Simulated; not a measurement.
By hand: surface energy of the Ga2Pt(111) slab, the mean of its two faces

This concerns the surface energy of the Ga2Pt(111) slab, the mean of its two faces. Reaction: 3 Ga2Pt (Fm-3m) → cell A.

A: a slab of Ga2Pt (Fm-3m) cut along (111), 9 atoms, hexagonal cell of 4.25 Å (15.6 Å²), symmetry P-3m1 within 0.02 Å, 8.3 Å thick under 16 Å of vacuum, in-plane vectors held at the crystal's; planes from bottom to top: (Ga | Pt | Ga) × 3; all atoms within 0.5 Å of the crystal's sites, in a cell too small to show a reconstruction; the host is a cell whose start was taken from, or built on, an entry of a structure database, and that this text hasn't matched to a measured one; spin state with PBE: run without spin.

Method: PAW, neutral cells at 0 K with nuclei at rest, on structures from PBE. The program runs with its default PAW set. Other levels take these structures. The lattices are those relaxed with PBE, so at other levels the solids can be strained, which adds to the spread. A dispersion term (D3(BJ), or D4 for r2SCAN) was computed beside these levels and is taken off wherever the name lacks it. Spin-orbit coupling is left out.

Total energies of the cells in eV, at zero smearing width. They compare only within one column; the weights balance every element.

```json
[
 {"cell": "A: Ga2Pt(111) slab", "atoms": "9", "weight": "+1", "PBE": "-60270.83142", "LDA": "-58979.89326"},
 {"cell": "Ga2Pt (Fm-3m)", "atoms": "3", "weight": "−3", "PBE": "-20090.77165", "LDA": "-19660.59872"}
]
```

PBE: (-60270.83142) − 3 × (-20090.77165) = 1.4835 eV; dividing by 2 × 15.649 Å² and converting at 16.022 J/m² per eV/Å² gives 0.76 J/m².

LDA: (-58979.89326) − 3 × (-19660.59872) = 1.9029 eV; dividing by 2 × 15.649 Å² and converting at 16.022 J/m² per eV/Å² gives 0.97 J/m².
